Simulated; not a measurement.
A structure of bcc W (1 1 0) on monoclinic HfO2 (0 1 0), one O vacancy in the substrate at each interface (film strained to the substrate, started from cuts of the bulks and a machine-learned relaxation; slabs Hf12O22 and W16, which can lie off the formulas) off equilibrium:

```xyz
50
Lattice="5.3525 0.0000 0.0037 0.8663 5.0883 0.0129 -2.4281 -1.2061 27.1767" Properties=species:S:1:pos:R:3 pbc="T T T"
Hf     1.5347     1.5164     1.2468
Hf     4.4229     3.7578     6.0817
Hf     1.7617     3.6564     3.8387
Hf     4.5545     1.4920     3.5698
O      0.8227     0.1840     2.5997
O      5.3723     4.7432     4.5144
O      2.6971     4.8139     5.3307
O      0.5452     2.3005     5.0384
O      0.3816     2.7495     2.4806
O      2.9425     2.2309     2.5566
O      3.2580     2.3481     5.0281
Hf     1.8374     1.4226     6.5098
Hf     4.3957     3.7012    11.2462
Hf     1.7258     3.6963     9.0833
Hf     4.5046     1.4314     8.6727
O      0.8857     0.3696     7.9811
O      4.4747    -0.3329     9.7622
O      1.7835    -0.3637    10.5923
O      3.5790     0.3996     7.1533
O      0.5106     2.2847    10.2081
O      0.3706     2.8393     7.5353
O      3.0495     2.8588     7.6259
O      3.1843     2.2640    10.1415
Hf     1.8096     1.3699    11.6719
Hf     4.7273     3.5866    16.5133
Hf     1.6913     3.6327    14.1859
Hf    -0.8682     1.4577    13.9062
O      0.8477     0.3735    13.2275
O     -0.7982    -0.1687    15.1425
O      3.5264     0.3027    12.4326
O      0.5192     2.3561    15.2426
O      0.3420     2.8190    12.7010
O      2.9836     2.7675    12.7449
O      3.3084     2.9508    15.2289
W      3.3942    -0.7633    19.0561
W      0.7376    -0.7942    18.9279
W      2.5345     1.7912    18.9805
W     -0.1469     1.7370    19.0174
W      1.6335     0.4860    21.2661
W     -1.0268     0.4952    21.2949
W      0.7433     3.0378    21.2629
W      3.3928     3.0150    21.2930
W     -0.1218     1.7868    23.6146
W      2.5155     1.7569    23.6679
W     -1.9333    -0.8107    23.6019
W      0.7722    -0.7908    23.6626
W      3.4299     3.0477    25.9532
W      0.7413     3.0204    25.9788
W      1.6501     0.4811    25.9913
W     -1.0282     0.4947    25.7796
```

The numbers are results of PBE (plane waves to 420 eV, PAW), not measurements. Scalar-relativistic, without spin–orbit coupling; the runs are not spin-polarised. Its k-point mesh 5×5×1, Fermi–Dirac width 0.05 eV.

What forces act on the atoms (eV/Å, in the order given), and what is the pressure?


```csv
atom,Fx,Fy,Fz
Hf1,0.051,0.217,0.935
Hf2,0.261,-0.233,-0.470
Hf3,-0.036,-0.559,-0.454
Hf4,0.486,-0.018,-0.256
O5,-0.225,-0.126,-0.079
O6,-0.240,-0.063,0.163
O7,0.099,0.117,0.345
O8,-0.120,-0.040,0.245
O9,-0.055,-0.014,-0.368
O10,0.029,0.157,-0.191
O11,-0.092,0.078,0.069
Hf12,-0.154,0.194,-0.424
Hf13,0.162,-0.185,0.397
Hf14,0.179,-0.232,0.077
Hf15,-0.172,0.225,-0.118
O16,0.009,-0.133,0.149
O17,-0.004,0.130,-0.134
O18,0.036,-0.004,-0.189
O19,-0.032,-0.009,0.201
O20,-0.023,0.021,-0.189
O21,0.021,-0.025,0.214
O22,0.009,-0.011,0.228
O23,-0.015,0.016,-0.224
Hf24,-0.235,0.229,0.428
Hf25,0.257,-0.576,-0.813
Hf26,-0.474,0.030,0.289
Hf27,0.019,0.485,0.597
O28,0.255,0.079,-0.196
O29,0.371,0.372,-0.143
O30,-0.096,-0.106,-0.347
O31,0.033,-0.061,0.442
O32,0.123,0.031,-0.230
O33,0.101,-0.127,-0.089
O34,-0.364,-0.379,-0.184
W35,0.420,0.510,0.836
W36,0.002,0.227,0.439
W37,-0.295,-0.405,-0.007
W38,-0.163,0.057,0.110
W39,0.054,-0.025,0.372
W40,-0.083,-0.142,0.117
W41,-0.004,-0.010,0.482
W42,0.047,0.179,0.329
W43,-0.241,-0.442,-0.140
W44,0.117,0.160,-0.551
W45,0.092,0.310,-0.002
W46,-0.015,0.022,-0.572
W47,-0.239,-0.336,0.001
W48,0.168,0.297,-0.398
W49,-0.130,-0.001,-0.378
W50,0.108,0.119,-0.317
```

Pressure: 0.88 GPa.
